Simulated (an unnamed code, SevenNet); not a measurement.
**Lattice parameter a of SiO2 (model structure, started from the 3R-MoS2 type, R3m, No. 160, 3 atoms in the cell) at several levels of theory**

No measured value is used here.

```tsv
level (code)	value (Å)
SevenNet-0	2.482
SevenNet-l3i5	2.426
PBEsol (unnamed code)	2.604
r²SCAN (unnamed code)	2.600
```

The levels agree less on the stacking than on a: the repeat height per layer is 5.77 Å with PBEsol, 5.14 Å with r²SCAN, 5.20 Å with SevenNet-0 and 4.61 Å with SevenNet-l3i5. With PBEsol, r²SCAN and SevenNet-0 the cell ended over 20 % larger in volume than the starting guess. Cutoffs differ between the levels. The unnamed code's density-functional and Hartree–Fock values are scalar-relativistic unless marked +SOC, with PAW data made under PBE.

Machine-learned potentials (SevenNet-0, SevenNet-l3i5) are trained on DFT data: a solid inside that data is no test of them.

A model structure was made by putting elements into a prototype or built by hand; it is no filed structure, need not be a known phase, and can be a saddle point held by its symmetry.

The unnamed code is a quantum-chemistry and plane-wave program.
